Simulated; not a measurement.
# Mo, response to strain

Consider Mo in the bcc (W type) structure (space group Im-3m, No. 229; a = 3.161 Å; relaxed with 0.1 eV smearing).

Strains are applied to the cell and any free atomic positions relax.

All numbers come from an electronic-structure code, PBE, PAW, cutoff 420 eV, spin-orbit coupling left out.

Candidates:
(a) isotropic strain −1.00 %
(b) isotropic strain +1.50 %
(c) isotropic strain −3.00 %

Notes on the quantities. energy relative to the base: free energy F.

Q: Order them by energy relative to the base, lowest first.

A: (a) isotropic strain −1.00 % (+12 meV/atom), (b) isotropic strain +1.50 % (+25 meV/atom), (c) isotropic strain −3.00 % (+114 meV/atom)

No phonon test of stability was made. All final runs are without spin polarisation.
